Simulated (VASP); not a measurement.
**CaO: energy against strain**

CaO (rock salt, Fm-3m, 13.140 Å³/atom and stress up to 0.13 GPa in the relaxed cell, cube axes along x, y and z) under an equal strain ε along x and y, with z held. LDA in VASP (plane waves, PAW), 600 eV, 12×12×12 Γ-centred mesh, Gaussian smearing 0.05 eV; ions are relaxed, or left where forces stay under 0.02 eV/Å, within the symmetry of each cell. Against the start cell, which lies near the measured one, the relaxed cell differs by -5.5 % in volume; the values below rest on it.

Here s stands for strain and y for E less E0.

| strain (%) | E less E0 (meV/atom) |
|---|---|
| -1.50 | 6.71 |
| -1.00 | 3.00 |
| -0.50 | 0.80 |
| 0.00 | 0.00 |
| 0.50 | 0.53 |
| 1.00 | 2.31 |
| 1.50 | 5.27 |
| 3.00 | ? |

Fit y of the 7 rows that show it with a parabola. Least squares gives y = -0.002 - 0.4264·s + 2.6624·s². Residuals (row less fit): 0.082, -0.087, -0.077, 0.002, 0.080, 0.076, -0.079; standard error 0.098 (degrees of freedom: 4). Twice the quadratic coefficient over the volume, 2 × 2.6624 meV × 10⁴ × 0.1602 / 13.140 Å³, is the elastic constants 2(C11 + C12) = 649 ± 10 GPa (± standard error of the fit, which holds the terms cut off).

Question: What does the fit predict for y at s = 3.00, and how far is the calculated value from it?

Answer: y = -0.002 - 0.4264 × 3.0 + 2.6624 × 3.0² = 22.680 meV/atom. The calculation gives 20.59 meV/atom, 2.090 meV/atom below the prediction (10.2 % of the range of y in the table). The row lies outside the fitted rows, so this is an extrapolation. From the scatter of the fitted rows alone, a prediction at this place has a standard error of 0.375 meV/atom, so the miss is 5.6 times that.

A polynomial of degree 3 through the 12 other runs of the series gives 20.49 there, so most of the miss is curvature that the fit leaves out. Rows are the converged runs of the series near zero and its far end; series whose fitted rows scatter by over a few per cent of the range, as at a crossing or softening among them, aren't shown in this form, nor equations of state whose B0' disagrees with the runs' pressures. Most that stay on the fit to the last digits aren't either.
